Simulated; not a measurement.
Li: pressure series

Start from Li (space group R-3m, No. 166).

```xyz
3
Lattice="1.5308 0.8838 7.4703 -1.5308 0.8838 7.4703 0.0000 -1.7676 7.4703" Properties=species:S:1:pos:R:3 pbc="T T T"
Li     0.0000     0.0000    17.4303
Li     0.0000     0.0000     4.9807
Li     0.0000     0.0000     0.0000
```

Cell and atoms are relaxed at each pressure.

All numbers come from an electronic-structure code, PBEsol, PAW, cutoff 420 eV, no spin-orbit coupling.

```tsv
P (GPa)	V (Å³/atom)
-1.99	24.810
-1.00	21.978
0.30	19.770
0.71	19.254
1.51	18.369
3.00	17.092
5.00	15.821
7.50	14.637
10.00	13.732
```

A third-order Birch–Murnaghan fit to these points gives V₀ = 20.18 Å³/atom, B₀ = 14 GPa and B₀′ = 3.4. At pressure 10 GPa the volume is 68.1 % of V₀.

Load acts through the strain it causes; cell and atoms are relaxed under it. Stability against distortions was not tested. No other phases were tried under pressure. This is not the structure that Li has at room temperature and ambient pressure.
